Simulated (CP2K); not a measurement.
A short convergence ladder for Ba (Im-3m, 1 atom in the cell)

```
CELL_PARAMETERS angstrom
      4.32571     0.00000     0.00000
     -1.44190     4.07832     0.00000
     -1.44190    -2.03916     3.53193
ATOMIC_POSITIONS crystal
  Ba 0.00000 0.00000 0.00000
```

Base method: CP2K 2026.2 with PBE, GPW, DZVP-MOLOPT-SR-GTH basis, GTH-PBE potentials (GTH_POTENTIALS).

Base settings: CUTOFF = 500 Ry; REL_CUTOFF = 40 Ry; SMEAR/METHOD = GAUSSIAN; SIGMA = 0.1 eV; KPOINTS/SCHEME = MONKHORST-PACK 4 4 4; GAMMA_CENTERED = T; XC_FUNCTIONAL = PBE; Ba/BASIS_SET = DZVP-MOLOPT-SR-GTH; Ba/POTENTIAL = GTH-PBE-q10; METHOD = GPW.

Core times come from one kind of shared machine, to one figure; runs under 30 s give none.

**The size of a vacancy's supercell**

On Ba (Im-3m, 2 atoms in the cell), and larger cells.

Steps: 2 x 1 x 1 supercell, one Ba atom taken out, nothing relaxed; 2 x 2 x 1 supercell, one Ba atom taken out, nothing relaxed; and so on, with 2 k-points along each doubled or tripled axis and 4 along the others. The tripled axes (12 and 18 atoms) are thus sampled more finely, so the last steps change the mesh as well as the size.

Only quantities that move along the ladder and can be compared are tabulated.

| atoms | unrelaxed vacancy energy (eV) | core time / last (rough) |
|---|---|---|
| 2 | 0.635 | – |
| 4 | 0.886 | – |
| 8 | 0.811 | 0.4 |
| 12 | 0.825 | 0.6 |
| 18 | 0.814 | 1 |

Smallest size that holds the unrelaxed vacancy energy within 0.05 eV of the last step, with all finer ones: 8, at about 0.4 of the last step's time; the step before is off by 0.072 eV.

On the base run: the starting cell has typed, rounded lattice constants, without a prior relaxation at this level. Its lattice was rescaled by up to half a per cent. Values carry the incompleteness of an atom-centred basis. Without a gap this mesh is coarse (it stands for a supercell whose shortest vector is 17 Å).

Left out of this page: 1 run of the series stopped by limits of time or memory.
